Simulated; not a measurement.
Consider HfO2 in the fluorite structure (space group Fm-3m, No. 225; a = 5.0976 Å). Axes: x, y, z lie along the cube axes.

The values are results of PBE, PAW, 420 eV (no spin-orbit coupling), not measurements.

For the base:

The band gap is 3.75 eV.

It is then changed as follows: tensile biaxial strain of 0.50 % in the plane normal to [001], as in epitaxy on a mismatched substrate; the out-of-plane cell vector and the atoms relax.

Q: How does this affect the energy relative to the base?

A: The energy increases by 1.0 meV/atom.

Q: Predict the new band gap.

A: The band gap decreases by 0.07 eV (3.75 eV → 3.68 eV).

With Hf present, leaving out spin-orbit coupling can change the band edges. Whether these cells are dynamically stable was not tested. This is not the structure that HfO2 has at room temperature and ambient pressure.
